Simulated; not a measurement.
# What uniaxial strain ε_zz = −3.00 % does to InAgTe2

The parent structure is InAgTe2 in the chalcopyrite structure (space group I-42d, No. 122; a = 6.3535 Å, c = 12.6374 Å). Axes: x, y, z lie along a, b, c of the conventional cell.

Now apply this change: the cell is compressed by 3.00 % along z with no lateral relaxation; the atoms relax in the strained cell.

Level of theory: DFT with LDA, PAW potentials and a 420 eV plane-wave cutoff, scalar-relativistic without spin-orbit coupling. Settings: 7×7×7 k-points, 0.05 eV Fermi–Dirac smearing.

```json
[
 {"quantity": "space group", "base": "I-42d (No. 122)", "changed": "I-42d (No. 122)", "shift": "–"},
 {"quantity": "energy relative to the base (free energy F)", "base": "0 meV/atom", "changed": "+5.7 meV/atom", "shift": "+5.7 meV/atom"},
 {"quantity": "pressure (mean of the normal stresses, compression positive)", "base": "0.0 GPa", "changed": "1.6 GPa", "shift": "+1.6 GPa"},
 {"quantity": "band gap", "base": "zero", "changed": "0.07 eV", "shift": "–"},
 {"quantity": "valence-band top at Γ (three highest levels, from the VBM)", "base": "–", "changed": "0.00, -0.16, -0.16 eV", "shift": "–"},
 {"quantity": "stress (xx, yy, zz, yz, xz, xy; compression positive) (rough)", "base": "–", "changed": "(1.4, 1.4, 1.9, 0.0, 0.0, 0.0) GPa", "shift": "–"}
]
```

Without a gap, meshes like the base's 7×7×7 leave anisotropic stresses uncertain by several tenths of a GPa, and small strain energies with them. Spin-orbit coupling, missing from the scalar runs, can matter with Te. Stability against distortions was not tested. The final runs are not spin-polarised. Gaps under 0.05 eV, about the width of the smearing, are given as zero. The zero or small gap of InAgTe2 can change with the level of theory.
